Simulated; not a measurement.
Results of r²SCAN (plane waves, PAW) for rock-salt ZrN.

Settings: plane-wave cutoff 600 eV, 16×16×16 k mesh, Fermi–Dirac smearing 0.1 eV, finite displacements, scalar-relativistic PAW data made under PBE.

Computed at the level's own relaxed cell.

Harmonic phonon frequencies (cm⁻¹; i marks an imaginary mode):

```
q point              frequencies
-------  -----------------------
Γ              0 0 0 487 487 487
X        201 201 226 453 485 485
L        157 157 199 467 493 493
```

No imaginary mode appears at these points.

The program is a code for electronic structure.
